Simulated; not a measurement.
BaO2 (I4/mmm, No. 139)

Calculation: PBE-D3(BJ) (PAW).

Run with plane-wave cutoff 500 eV, scalar-relativistic PAW data made under PBE.

Cell: relaxed at this level.

- volume per atom = 16.55 Å³/atom
- lattice constant a = 3.808 Å
- lattice parameter c = 6.848 Å

Spin–orbit coupling is not included.
